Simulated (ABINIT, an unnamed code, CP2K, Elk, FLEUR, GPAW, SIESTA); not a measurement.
C (Fd-3m, 2 atoms in the cell) computed with different codes at matched settings

Self-consistent single point.

```xyz
2
Lattice="0.0000 1.7554 1.7554 1.7554 0.0000 1.7554 1.7554 1.7554 0.0000" Properties=species:S:1:pos:R:3 pbc="T T T"
C      1.7554     1.7554     1.7554
C      2.6332     2.6332     2.6332
```

Shared settings, as the unnamed code writes them: kpoints.mp_grid.grid = 13 13 13; scf.occupations.method = fermi_dirac; scf.occupations.width = 0.05 eV. Potentials and cutoffs stand in the table.

| code | model | gap on the mesh (eV) | cutoff |
|---|---|---|---|
| GPAW | PBEsol, GPAW PAW datasets PBEsol (made by gpaw-setup) | 4.118 | 950 eV |
| unnamed code | PBEsol, default PAW files made with PBE | 4.122 | default |
| FLEUR | PBEsol, all-electron FLAPW (FLEUR), scalar-relativistic valence | 4.134 | Kmax 4.5 1/bohr |
| SIESTA | GGA PBEsol, numerical atomic orbitals DZP, PseudoDojo PBEsol standard norm-conserving potentials (rewritten from UPF to PSML) | 4.236 | grid 400 Ry |
| Elk | PBEsol, all-electron FP-LAPW, Elk's shipped species files, APW+lo basis with extra local orbitals | 4.121 | rgkmax 8 |
| ABINIT | PBEsol, norm-conserving pseudopotentials (PseudoDojo nc-sr-04 PBEsol standard) | 4.162 | 82 Ry |
| CP2K | PBEsol, GPW, DZVP-MOLOPT-SR-GTH basis, GTH-PBE potentials (GTH_POTENTIALS) | 4.224 | grid 400 Ry |

Gaps are read on the mesh.

The spread over the programs that give each value: gap on the mesh within 0.118 eV.

SIESTA and CP2K use small atom-centred bases, whose incompleteness enters pressures, forces and empty levels differently from a plane-wave cutoff. FLEUR and Elk treat all electrons, but the usual bases taken here (sphere radii, linearisation, local orbitals, empty states) were not tested for convergence, so the values are no reference for the others. 

The starting cell comes from a database of computed structures (which also holds hypothetical and non-ambient phases and stackings), without a prior relaxation at this level. Its lattice was rescaled by a random factor within 2.5 % of one.

Keys are those of the unnamed code.
